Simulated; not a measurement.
Effect of Fe on a In site (arrangement A) on InCuS2

Consider a 16-atom supercell of InCuS2 in the chalcopyrite structure (space group I-42d, No. 122; a = 5.523 Å, c = 11.131 Å) at its relaxed geometry.

It is then changed as follows: one In atom is replaced by Fe, atoms relaxed at fixed cell, starting from a slightly rattled geometry.

Computed with an electronic-structure code, r2SCAN, PAW, cutoff 500 eV, no spin-orbit coupling, earlier PAW set. k-mesh 3×4×4 (Γ-centred); smearing 0.01 eV (Fermi–Dirac).

```json
{
 "pressure": "-2.6 GPa (base 0.0 GPa)",
 "largest_displacement_of_a_host_atom_from_its_site_in_the_perfect_cell": "0.16 Å",
 "mean_distance_from_the_defect_site_to_its_nearest_host_atoms": "2.34 Å (base 2.49 Å)"
}
```

Final structure:

```yaml
crystal:
  lattice:
    - [-5.52254, 5.52254, 0.00000]
    - [2.76127, 2.76127, 5.56550]
    - [2.76127, 2.76127, -5.56550]
  atoms:
    - { symbol: Cu, position: [0.25056, 0.50336, 0.99637] }
    - { symbol: Cu, position: [0.75053, 0.99521, 0.50452] }
    - { symbol: Cu, position: [0.99539, 0.99402, 0.99433] }
    - { symbol: Cu, position: [0.50553, 0.50516, 0.50562] }
    - { symbol: Fe, position: [0.75047, 0.50038, 0.99940] }
    - { symbol: In, position: [0.25042, 0.99980, 0.49982] }
    - { symbol: In, position: [0.99274, 0.50119, 0.50132] }
    - { symbol: In, position: [0.50810, 0.99843, 0.99849] }
    - { symbol: S, position: [0.98574, 0.10981, 0.36036] }
    - { symbol: S, position: [0.50243, 0.60611, 0.86879] }
    - { symbol: S, position: [0.99856, 0.63088, 0.89363] }
    - { symbol: S, position: [0.51518, 0.13920, 0.38987] }
    - { symbol: S, position: [0.73568, 0.63195, 0.36440] }
    - { symbol: S, position: [0.23808, 0.13538, 0.88986] }
    - { symbol: S, position: [0.26280, 0.60975, 0.36437] }
    - { symbol: S, position: [0.76519, 0.13535, 0.86777] }
```

The magnetic state is the one reached from the starting moments; the real material's order can differ, and small cells can't hold many antiferromagnetic ones. In so small a cell the defect repeats every few ångströms: this is an ordered compound, not a dilute defect. Spin-polarised in the final run: Fe on a In site; the other runs are not. The defect cell is spin-polarised and ends with 5.0 μB.
